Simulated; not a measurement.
A bare Rh wire along [110], 35 atoms a period, off equilibrium:

```
CELL_PARAMETERS angstrom
     25.00000     0.00000     0.00000
      0.00000    22.50000     0.00000
      0.00000     0.00000     2.70822
ATOMIC_POSITIONS crystal
  Rh 0.22918 0.41489 0.50000
  Rh 0.22918 0.58511 0.50000
  Rh 0.28334 0.32978 0.00000
  Rh 0.28334 0.50000 0.00000
  Rh 0.28334 0.67022 0.00000
  Rh 0.33751 0.24467 0.50000
  Rh 0.33751 0.41489 0.50000
  Rh 0.33751 0.58511 0.50000
  Rh 0.33751 0.75533 0.50000
  Rh 0.39167 0.32978 0.00000
  Rh 0.39167 0.50000 0.00000
  Rh 0.39167 0.67022 0.00000
  Rh 0.44584 0.24467 0.50000
  Rh 0.44584 0.41489 0.50000
  Rh 0.44584 0.58511 0.50000
  Rh 0.44584 0.75533 0.50000
  Rh 0.50000 0.32978 0.00000
  Rh 0.50000 0.50000 0.00000
  Rh 0.50000 0.67022 0.00000
  Rh 0.55416 0.24467 0.50000
  Rh 0.55416 0.41489 0.50000
  Rh 0.55416 0.58511 0.50000
  Rh 0.55416 0.75533 0.50000
  Rh 0.60833 0.32978 0.00000
  Rh 0.60833 0.50000 0.00000
  Rh 0.60833 0.67022 0.00000
  Rh 0.66249 0.24467 0.50000
  Rh 0.66249 0.41489 0.50000
  Rh 0.66249 0.58511 0.50000
  Rh 0.66249 0.75533 0.50000
  Rh 0.71666 0.32978 0.00000
  Rh 0.71666 0.50000 0.00000
  Rh 0.71666 0.67022 0.00000
  Rh 0.77082 0.41489 0.50000
  Rh 0.77082 0.58511 0.50000
```

Level of theory: PBE (plane waves to 420 eV, PAW). Mesh 1×1×24. No spin polarisation, so a magnetic state wasn't tested. Isolated but for its images some 11 Å away. An idealised model, cut from the bulk lattice. Fermi–Dirac width 0.05 eV.

Task: What forces act on the atoms (eV/Å, in the order given)?

Result: 
```json
[
 {"atom": "Rh1", "Fx": "1.094", "Fy": "-0.135", "Fz": "0.000"},
 {"atom": "Rh2", "Fx": "1.094", "Fy": "0.135", "Fz": "0.000"},
 {"atom": "Rh3", "Fx": "0.129", "Fy": "0.097", "Fz": "0.000"},
 {"atom": "Rh4", "Fx": "-0.592", "Fy": "0.000", "Fz": "0.000"},
 {"atom": "Rh5", "Fx": "0.129", "Fy": "-0.097", "Fz": "0.000"},
 {"atom": "Rh6", "Fx": "0.214", "Fy": "0.917", "Fz": "0.000"},
 {"atom": "Rh7", "Fx": "-0.244", "Fy": "0.076", "Fz": "0.000"},
 {"atom": "Rh8", "Fx": "-0.244", "Fy": "-0.076", "Fz": "0.000"},
 {"atom": "Rh9", "Fx": "0.214", "Fy": "-0.917", "Fz": "0.000"},
 {"atom": "Rh10", "Fx": "0.034", "Fy": "-0.485", "Fz": "0.000"},
 {"atom": "Rh11", "Fx": "0.045", "Fy": "0.000", "Fz": "0.000"},
 {"atom": "Rh12", "Fx": "0.034", "Fy": "0.485", "Fz": "0.000"},
 {"atom": "Rh13", "Fx": "0.135", "Fy": "0.581", "Fz": "0.000"},
 {"atom": "Rh14", "Fx": "-0.250", "Fy": "-0.220", "Fz": "0.000"},
 {"atom": "Rh15", "Fx": "-0.250", "Fy": "0.220", "Fz": "0.000"},
 {"atom": "Rh16", "Fx": "0.135", "Fy": "-0.581", "Fz": "0.000"},
 {"atom": "Rh17", "Fx": "0.000", "Fy": "-0.448", "Fz": "0.000"},
 {"atom": "Rh18", "Fx": "0.000", "Fy": "0.000", "Fz": "0.000"},
 {"atom": "Rh19", "Fx": "0.000", "Fy": "0.448", "Fz": "0.000"},
 {"atom": "Rh20", "Fx": "-0.135", "Fy": "0.581", "Fz": "0.000"},
 {"atom": "Rh21", "Fx": "0.250", "Fy": "-0.220", "Fz": "0.000"},
 {"atom": "Rh22", "Fx": "0.250", "Fy": "0.220", "Fz": "0.000"},
 {"atom": "Rh23", "Fx": "-0.135", "Fy": "-0.581", "Fz": "0.000"},
 {"atom": "Rh24", "Fx": "-0.034", "Fy": "-0.485", "Fz": "0.000"},
 {"atom": "Rh25", "Fx": "-0.045", "Fy": "0.000", "Fz": "0.000"},
 {"atom": "Rh26", "Fx": "-0.034", "Fy": "0.485", "Fz": "0.000"},
 {"atom": "Rh27", "Fx": "-0.214", "Fy": "0.917", "Fz": "0.000"},
 {"atom": "Rh28", "Fx": "0.244", "Fy": "0.076", "Fz": "0.000"},
 {"atom": "Rh29", "Fx": "0.244", "Fy": "-0.076", "Fz": "0.000"},
 {"atom": "Rh30", "Fx": "-0.214", "Fy": "-0.917", "Fz": "0.000"},
 {"atom": "Rh31", "Fx": "-0.129", "Fy": "0.097", "Fz": "0.000"},
 {"atom": "Rh32", "Fx": "0.592", "Fy": "0.000", "Fz": "0.000"},
 {"atom": "Rh33", "Fx": "-0.129", "Fy": "-0.097", "Fz": "0.000"},
 {"atom": "Rh34", "Fx": "-1.094", "Fy": "-0.135", "Fz": "0.000"},
 {"atom": "Rh35", "Fx": "-1.094", "Fy": "0.135", "Fz": "0.000"}
]
```
